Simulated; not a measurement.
Worked example: relaxation of the atoms of KInO2 (R-3m, lowered to R3m by moving one atom; 4 atoms in the cell).

Method of the run: LDA (PW92), default PAW files made with PBE (plane waves).

The change in words: one atom moved by 0.15 angstrom; relax: default → atoms; relax.f_tol: default → 0.2 eV/Å. Reference geometry:
```
CELL_PARAMETERS angstrom
      1.65331     0.95454     6.09432
     -1.65331     0.95454     6.09432
      0.00000    -1.90908     6.09432
ATOMIC_POSITIONS crystal
  K  0.50000 0.50000 0.50000
  In 0.00000 0.00000 0.00000
  O  0.27127 0.27127 0.27127
  O  0.72873 0.72873 0.72873
```

Reference input (self-consistent single point, DFT, LDA (PW92), plane waves, default PAW files made with PBE): basis.ecutwfc = 420 eV; kpoints.mp_grid.grid = 9 9 9; hamiltonian.xc = lda; hamiltonian.pseudopotentials = {kind: paw} (the program's default PAW files); scf.occupations.method = fixed. This run's input differs from it in these lines:

```diff
@@ -6,3 +6,3 @@
   atoms:
-    - { symbol: K, position: [0.50000000, 0.50000000, 0.50000000] }
+    - { symbol: K, position: [0.50820400, 0.50820400, 0.50820400] }
     - { symbol: In, position: [0.00000000, 0.00000000, 0.00000000] }
@@ -19,2 +19,4 @@
   occupations: { method: fixed }
+relax:
+  f_tol: 0.2
 output:
```

The program printed (abridged):

```
   [... SCF lines of the steps left out ...]
relax step   1: F+E_penalty+E_count = -8065.57813235 eV  Δ(F+E_penalty+E_count) = +0.000e0 eV  max|allowed force component| = 7.200e-1 eV/Å  Δτ_max = 0.0000 Å  (6 SCF iters, dr2 threshold 1.00e-4 eV, accepted)
relax step   2: F+E_penalty+E_count = -8065.57021881 eV  Δ(F+E_penalty+E_count) = +7.914e-3 eV  max|allowed force component| = 1.218e0 eV/Å  Δτ_max = 0.1943 Å  (8 SCF iters, rejected (line search))
relax step   3: F+E_penalty+E_count = -8065.62624045 eV  Δ(F+E_penalty+E_count) = -4.811e-2 eV  max|allowed force component| = 1.342e-1 eV/Å  Δτ_max = 0.0972 Å  (8 SCF iters, accepted)
the relaxation is at rest under the 6 symmetry operations that the run kept from its start: a minimum is not shown …
Free energy (F): -8065.626240 eV
Internal energy: -8065.626240 eV  (E = F + TS)
E sigma→0 (E₀):  -8065.626240 eV
Fermi energy:    7.459954 eV
--- Forces (eV/Å), atoms counted from 1 ---
  atom   1  K      0.00000000     0.00000000    -0.07829147
  atom   2  In     0.00000000    -0.00000000     0.05318183
  atom   3  O      0.00000000     0.00000000    -0.10904957
  atom   4  O      0.00000000    -0.00000000     0.13422922
--- Stress (GPa, compression-positive) ---
       -3.456882       0.000000      -0.000000
        0.000000      -3.456882       0.000000
   [... lines left out ...]
  atoms:
    - { symbol: K, position: [0.5028897416785181, 0.5028897416785181, 0.5028897416785181] }
    - { symbol: In, position: [0.0018734809415869864, 0.0018734809415869864, 0.0018734809415869888] }
    - { symbol: O, position: [0.27362594976914495, 0.27362594976914495, 0.27362594976914495] }
    - { symbol: O, position: [0.7298148276107497, 0.7298148276107497, 0.7298148276107499] }
```

The run met its loose force threshold of 0.2 eV/Å, but the atoms are not fully relaxed: forces of up to 0.134 eV/Å remain, and the energy is still above that of the undisplaced R-3m reference (-8065.6281 eV). The R3m symmetry of the end structure is left over from the displaced start and is no sign of a polar phase.

Summary of the result:
```
Item                                                     Result
------------------------------------------------  -------------
Free energy E − TS (on the zero of these files)   -8065.6262 eV
Top of the valence band (on the code's own zero)        7.46 eV
Gap on the k-point mesh                                 2.17 eV
Pressure                                              -3.77 GPa
Largest force (vector length)                        0.134 eV/Å
Relaxation steps                                              3
```

The starting cell comes from a database of computed structures (which also holds hypothetical and non-ambient phases and stackings), without a prior relaxation at this level. Its lattice was rescaled by up to half a per cent. For this run, on top of that: one atom moved by 0.15 angstrom. The relaxation keeps the symmetry of its start, so its end need not be a minimum. The program's pressure includes its estimate of the finite-basis (Pulay) stress. Without the estimate this run gives -4.40 GPa.

Keys are those of the program.
